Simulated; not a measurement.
Consider VSi2 (space group P6_422, No. 181; a = 4.5334 Å, c = 6.3261 Å; weakly magnetic (sensitive to the mesh)). Axes: x lies along a and z along c of the hexagonal cell.

Level of theory: r2SCAN, PAW, cutoff 500 eV, scalar-relativistic without spin-orbit coupling, earlier PAW set.

Before the change:

| Property | Result |
|---|---|
| Shortest interatomic distance | 2.465 Å |
| Pressure | 0.0 GPa |
| Band gap | zero |

The change: a pure shear with ε_xz = ε_zx = 0.0399, atoms relaxed at fixed cell.

Q: How does this affect the shortest interatomic distance, energy relative to the base, pressure, band gap and largest internal atomic displacement?

A: The shortest interatomic distance shrinks by 0.036 Å to 2.429 Å; the energy increases by 36 meV/atom; the pressure (mean of the normal stresses, compression positive) goes from zero to 0.6 GPa; the band gap remains zero; the largest internal atomic displacement amounts to 0.051 Å.

The magnetic state is the one reached from the starting moments; the real material's order can differ, and small cells can't hold many antiferromagnetic ones. Without a gap, meshes like the base's 12×12×8 leave anisotropic stresses uncertain by several tenths of a GPa, and small strain energies with them. The cells carry an imposed strain or load. Stability against distortions was not tested. Seeded moments were not kept for the base.
